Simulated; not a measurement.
SnO2: response to strain

Start from SnO2 in the rutile structure (space group P4_2/mnm, No. 136; a = 4.828 Å, c = 3.238 Å). Axes: x, y, z lie along a, b, c of the conventional cell.

Strains are applied to the cell and any free atomic positions relax; under biaxial strain the out-of-plane vector relaxes too.

The values are results of PBE (plane waves to 420 eV, PAW, without spin-orbit coupling), not measurements.

Candidates:
(a) biaxial strain −2.40 %, plane normal [001], relaxed out of plane
(b) biaxial strain −1.20 %, plane normal [001], relaxed out of plane
(c) biaxial strain −0.60 %, plane normal [001], relaxed out of plane
(d) biaxial strain −3.00 %, plane normal [001], relaxed out of plane
(e) biaxial strain −1.80 %, plane normal [001], relaxed out of plane

Notes on the quantities. in-plane stress: mean in-plane stress (compression positive).

Task: Order them by in-plane stress, highest first.

Result: (d) biaxial strain −3.00 %, plane normal [001], relaxed out of plane (+8.8 GPa), (a) biaxial strain −2.40 %, plane normal [001], relaxed out of plane (+6.9 GPa), (e) biaxial strain −1.80 %, plane normal [001], relaxed out of plane (+5.1 GPa), (b) biaxial strain −1.20 %, plane normal [001], relaxed out of plane (+3.3 GPa), (c) biaxial strain −0.60 %, plane normal [001], relaxed out of plane (+1.6 GPa)

No phonon test of stability was made.

The program is a first-principles code.
